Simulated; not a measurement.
Cell of (AlAs)2/(MgSe)6 wurtzite (10-10) superlattice on AlAs (AlAs and MgSe held in this type, which need not be the stable form), relaxed at this level with a, b, angles of the cell held:

```
CELL_PARAMETERS angstrom
      4.04208     0.00000     0.00000
      0.00000     6.64291     0.00000
      0.00000     0.00000    30.07266
ATOMIC_POSITIONS crystal
  Al 0.00000 0.99176 0.00270
  As 0.00000 0.35993 0.00184
  Al 0.50000 0.47703 0.04096
  As 0.50000 0.85286 0.03839
  Al 0.50000 0.97703 0.11643
  As 0.50000 0.35286 0.11900
  Al 0.00000 0.49176 0.15469
  As 0.00000 0.85993 0.15555
  Mg 0.00000 0.99024 0.23679
  Se 0.00000 0.38239 0.23393
  Mg 0.50000 0.50547 0.27962
  Se 0.50000 0.88896 0.28445
  Mg 0.50000 0.00153 0.36638
  Se 0.50000 0.38745 0.36162
  Mg 0.00000 0.50196 0.40749
  Se 0.00000 0.88740 0.41200
  Mg 0.00000 0.00235 0.49397
  Se 0.00000 0.38813 0.48981
  Mg 0.50000 0.50242 0.53555
  Se 0.50000 0.88813 0.53967
  Mg 0.50000 0.00242 0.62184
  Se 0.50000 0.38813 0.61772
  Mg 0.00000 0.50235 0.66342
  Se 0.00000 0.88813 0.66758
  Mg 0.00000 0.00196 0.74989
  Se 0.00000 0.38740 0.74539
  Mg 0.50000 0.50153 0.79100
  Se 0.50000 0.88745 0.79577
  Mg 0.50000 0.00547 0.87777
  Se 0.50000 0.38896 0.87294
  Mg 0.00000 0.49024 0.92060
  Se 0.00000 0.88239 0.92346
```

All values below come from PBE (plane waves to 420 eV, PAW). No spin–orbit coupling. Its k-point mesh 6×4×1, Fermi–Dirac width 0.01 eV.

Q: Give the plane-averaged electrostatic potential energy of an electron along the normal (the smooth PAW potential), about its mean over the cell.

A: (z (Å), V (eV)): (0.000, 0.11); (0.278, -1.23); (0.557, -3.00); (0.696, -2.99); (0.975, -1.18); (1.253, 0.05); (1.531, 0.34); (1.810, 1.22); (1.949, 2.18); (2.228, 3.82); (2.506, 3.82); (2.785, 2.17); (3.063, 0.61); (3.202, 0.34); (3.481, 0.05); (3.759, -1.19); (4.038, -2.99); (4.316, -2.27); (4.594, -0.37); (4.734, 0.11); (5.012, 0.44); (5.291, 1.30); (5.569, 3.22); (5.847, 4.17); (5.987, 4.05); (6.265, 2.64); (6.544, 0.63); (6.822, -1.48); (7.100, -2.77); (7.240, -2.81); (7.518, -2.03); (7.797, -1.66); (8.075, -2.30); (8.354, -2.89); (8.493, -2.66); (8.771, -1.10); (9.050, 0.93); (9.328, 2.77); (9.607, 4.09); (9.746, 4.19); (10.024, 3.25); (10.303, 1.44); (10.581, -0.54); (10.860, -2.38); (10.999, -2.84); (11.277, -2.60); (11.556, -1.91); (11.834, -2.12); (12.113, -2.87); (12.391, -2.49); (12.530, -1.72); (12.809, 0.33); (13.087, 2.22); (13.366, 3.85); (13.644, 4.14); (13.783, 3.72); (14.062, 2.01); (14.340, 0.07); (14.619, -1.94); (14.897, -2.89); (15.036, -2.77); (15.315, -2.02); (15.593, -1.92); (15.872, -2.65); (16.150, -2.77); (16.289, -2.23); (16.568, -0.33); (16.846, 1.66); (17.125, 3.47); (17.403, 4.21); (17.542, 4.03); (17.821, 2.59); (18.099, 0.69); (18.378, -1.37); (18.656, -2.77); (18.935, -2.65); (19.074, -2.23); (19.352, -1.85); (19.631, -2.39); (19.909, -2.89); (20.188, -1.93); (20.327, -0.98); (20.605, 1.07); (20.884, 2.94); (21.162, 4.14); (21.441, 3.85); (21.580, 3.13); (21.858, 1.29); (22.137, -0.72); (22.415, -2.49); (22.694, -2.87); (22.833, -2.54); (23.111, -1.89); (23.390, -2.19); (23.668, -2.89); (23.947, -2.37); (24.086, -1.55); (24.364, 0.50); (24.643, 2.36); (24.921, 3.93); (25.200, 4.09); (25.339, 3.60); (25.617, 1.84); (25.896, -0.06); (26.174, -2.03); (26.453, -2.89); (26.731, -2.30); (26.870, -1.88); (27.149, -1.69); (27.427, -2.50); (27.706, -2.77); (27.984, -1.48); (28.124, -0.43); (28.402, 1.66); (28.680, 3.52); (28.959, 4.17); (29.237, 3.22); (29.377, 2.23); (29.655, 0.70); (29.933, 0.32)
